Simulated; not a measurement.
An input (DFT with PBEsol, PAW potentials and a 420 eV plane-wave cutoff, without spin-orbit coupling, earlier PAW set):

Input:
```yaml
crystal:
  lattice:
    - [-1.6014696507, 4.8044089521, 3.9082282888]
    - [4.8044089521, -1.6014696507, 3.9082282888]
    - [4.8044089521, 1.6014696507, -3.9082282888]
  atoms:
    - { symbol: W, position: [-0.0039102298, -0.0015496818, 0.0028527733] }
    - { symbol: W, position: [0.000419774, 0.3290348339, 0.3361530424] }
    - { symbol: W, position: [0.0047393031, 0.6692843593, 0.6681920447] }
    - { symbol: W, position: [0.4975094236, 0.5010953529, -0.0077345983] }
    - { symbol: W, position: [0.4966330702, 0.1672287021, 0.6666555655] }
    - { symbol: W, position: [0.4949137796, 0.8325736647, 0.3318259223] }
    - { symbol: Si, position: [0.1670469041, 0.277620286, 0.7771537879] }
    - { symbol: Si, position: [0.169881395, 0.6120840723, 0.1127964328] }
    - { symbol: Si, position: [0.1631510879, 0.9470324973, 0.443096042] }
    - { symbol: Si, position: [0.6660267155, 0.7790404973, 0.7766363828] }
    - { symbol: Si, position: [0.6687159283, 0.4435881807, 0.4446983339] }
    - { symbol: Si, position: [0.6680348365, 0.1096770401, 0.1105426193] }
    - { symbol: Si, position: [0.334847635, 0.5542402797, 0.5553335138] }
    - { symbol: Si, position: [0.3299878113, 0.8871237985, 0.8886779744] }
    - { symbol: Si, position: [0.3347040346, 0.2248178559, 0.2259961108] }
    - { symbol: Si, position: [0.8314210371, 0.0536722755, 0.5601006972] }
    - { symbol: Si, position: [0.8330078125, 0.722744145, 0.2209813594] }
    - { symbol: Si, position: [0.8314636221, 0.3876873459, 0.8899894334] }
    - { symbol: H, position: [0.0811347555, 0.2458770295, -0.0063096756] }
basis: { ecutwfc: 420, ecutrho_ratio: 4, xc_grid: 2, fft_grid_basis: typed }
kpoints: { mp_grid: { grid: [6, 6, 6] } }
hamiltonian:
  xc: pbesol
  dispersion: none
  pseudopotentials: { paw: { folder: ./paw }, kind: paw }
scf: { occupations: { method: fermi_dirac, width: 0.05 }, convergence: { dr2_threshold: 0.0000000019 } }
relax: { f_tol: 0.02, max_steps: 45 }
output: { forces: true, stress: true }
checkpoint: { write: state.ck, write_every: 1000 }
```

Q: Which symmetry and how many k-points will the program report, and about how many plane waves at Γ?

A: Space group P1 (ITA 1) with 1 operations, k-points 112 of 216, and 4669 plane waves at Γ.

Q: And the final pressure?

A: 3.29 GPa (compression positive).

The cell is small, so the values are those of an ordered compound at a high defect concentration; dilute-limit values will differ. The final runs are not spin-polarised. The cell was made from WSi2 (space group I4/mmm, No. 139) by this change: H interstitial (started 1.68 Å from the nearest host atom). The defect cell is not spin-polarised.
